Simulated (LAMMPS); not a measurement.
SiO2 (quartz) at 1080 K and zero pressure, started from the crystal in its low-temperature form (α-quartz, P3_221), with several potentials, in cells of their own sizes.

Interatomic potentials used:
- SiO.1990.vashishta: classical MD, pair style vashishta, file SiO.1990.vashishta (LAMMPS); P. Vashishta, R. K. Kalia, J. P. Rino, and I. Ebbsjo, Phys. Rev. B 41, 12197 (1990).
- SiO.1994.vashishta: classical MD, pair style vashishta, file SiO.1994.vashishta (LAMMPS); Nakano, Kalia, and Vashishta, J. Non-Crystal. Solids, v. 171, p. 157 (1994)
- SiO.tersoff: classical MD, pair style tersoff, file SiO.tersoff (LAMMPS); S. Mumetoh et al, Comp Mat Sci, 39, 334-339 (2007)
- ionic pair potential bks1990: classical MD, Buckingham potential of van Beest, Kramer and van Santen, Phys. Rev. Lett. 64, 1955 (1990), used with rigid ions (no shells), PPPM sums, short-range terms cut at 10 Å, modified for these runs by an r^-4 repulsive force inside the short-range force's maximum (LAMMPS)

| potential | state | volume | first peak of g(r), O-Si | coordination number of O by Si | mean phonon frequency | rough cost (ms per atom and simulated ps) |
|---|---|---|---|---|---|---|
| ionic pair potential bks1990 | solid that has left the starting structure; no diffusion seen in 21 ps | 13.433 ± 0.005 Å³/atom | 1.61 Å, height 17.4 | 2.00 (counted to 2.30 Å) | 18.0 THz | 10 to 30 |
| SiO.tersoff | crystal; no diffusion seen in 30 ps | 14.135 ± 0.003 Å³/atom | 1.65 Å, height 17.1 | 2.00 (counted to 2.34 Å) | 16.4 THz | 1 to 3 |
| SiO.1990.vashishta | crystal; no diffusion seen in 30 ps | 12.306 ± 0.002 Å³/atom | 1.61 Å, height 17.0 | 2.00 (counted to 2.30 Å) | 20.0 THz | 10 to 30 |
| SiO.1994.vashishta | solid that has left the starting structure; no diffusion seen in 30 ps | 13.627 ± 0.008 Å³/atom | 1.61 Å, height 17.8 | 2.00 (counted to 2.34 Å) | 18.8 THz | 3 to 10 |

Costs are rough: whole-run CPU time with set-up and analysis, from shared machines, in bands a factor of about three wide.

Caution: in nature α-quartz has already turned into β-quartz at this temperature, by small shifts of the atoms that break no bonds. Leaving the starting structure is thus no failure in itself, and the table doesn't tell which structure was reached. Short runs can also keep a crystal in its starting form.

Caution (rows SiO.tersoff; SiO.1990.vashishta): a run this short can hold a crystal over, or a liquid under, the potential's own melting point, which these runs don't give.

States go by the mean squared displacement: a species diffuses where it passes 1.5 Å², still rises and gives D over 1e-6 cm²/s; a crystal has left its structure where atoms lie 0.35 Å off their sites on average or a cubic box changes its shape by 3 %, or the axial ratios of another lie 8 % off the starting cell's, which the potential's own relaxation can also do.

The ± values are statistical; the model's systematic error is not in them.
